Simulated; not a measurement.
Rutile NiF2 was calculated with PBEsol-D3(BJ) (plane waves, PAW).

Run with plane-wave cutoff 520 eV, 8×8×12 k mesh (along the axes of the cell as run), Fermi–Dirac smearing 0.01 eV, spin-polarised with parallel moments, scalar-relativistic PAW data made under PBE.

Energies at three volumes about the minimum:

```json
[
 {"V (Å³/atom)": "10.600", "E − E_lowest (meV/atom)": "1.80"},
 {"V (Å³/atom)": "10.816", "E − E_lowest (meV/atom)": "0.00"},
 {"V (Å³/atom)": "11.033", "E − E_lowest (meV/atom)": "1.65"}
]
```

Problem. Fit a parabola by hand: where is the minimum, and what is the bulk modulus?

Solution. Slopes: (0.00 − 1.80)/(10.816 − 10.600) = -8.333 and (1.65 − 0.00)/(11.033 − 10.816) = 7.604 meV/Å³. Curvature E″ = 2 × (7.604 − (-8.333))/(11.033 − 10.600) = 73.612 meV/Å⁶. From the middle of the first interval, the slope vanishes at V0 = 10.7080 − (-8.333)/73.612 = 10.821 Å³/atom. B = V0 E″ = 10.821 × 73.612 meV/Å³ × 0.1602 GPa per meV/Å³ = 128 GPa. The full Birch–Murnaghan fit to all volumes gives V0 = 10.817 Å³/atom and B0 = 128 GPa.

Shape and atoms are relaxed at each volume.

Note: the magnetic order was assumed, not searched for or taken from measurement; without U or exact exchange, gaps and moments of open d shells tend to come out too small; the bulk modulus comes from volumes at which shape and atoms were relaxed.
